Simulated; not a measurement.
## Point defect I on the S site (I_S) in monolayer 1H WS2

The numbers are results of PBE, PAW (plane waves to 420 eV), not measurements. Set-up: 48-site cell; 3×3×1 Γ-centred k-points; start: the S site; no spin–orbit coupling; not converged in cell size.

Neighbours after relaxation, in Å: of the I atom: W 2.83, W 2.83, W 3.06.

```
charge  moment (μB)  point group  largest move off a lattice site (Å)
------  -----------  -----------  -----------------------------------
0               1.0           Cs                                 0.71
```

Point groups are those of the whole cell at tolerances of 0.03 and 0.1 Å ("near" where only the looser one holds); none is given for unsettled states.

All states together cost roughly 5 core-hours.
